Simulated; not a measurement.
Li on monolayer 1H WS2, one in a 3x3 cell, energies for each (79.2 Å²). Energies are against an atom of bcc Li, without zero-point or thermal terms; each row is named by its start.

Host crystal: monolayer 1H WS2, with a band gap (PBE, scalar-relativistic without spin-orbit coupling).

Calculation: PBE (plane waves to 420 eV, PAW).

Set-up: 28 atoms; mesh 2x2x1; 0.01 eV smearing; dipole correction on; 1 atoms held, the rest relaxed; each run with such symmetry as its start has; spin-polarised, no spin-orbit, no U, no dispersion correction.

A negative adsorption energy means that the adsorbate is more stable on the surface than in its reference. Starts that drift may end in the same place. Heights count from the host atoms within 0.3 Å of the top one. Moments of ungapped slabs depend on the mesh.

```csv
starting site,E_ads (eV),height (Å),nearest host atom (Å),bonded to,change of the vacuum step (eV),lateral drift (Å),moment (μB)
top S,0.93,2.30,S 2.33,S,-1.28,0.0,1.0
over W at depth 1.6 Å,0.23,1.41,S 2.35,3 S + W,-1.34,0.0,0.0
hollow S-S-S,0.43,1.52,S 2.39,3 S,-1.46,0.0,0.9
bridge S-S (span 3.2 Å),0.23,1.41,S 2.35,3 S + W,-1.34,0.9,0.0
```
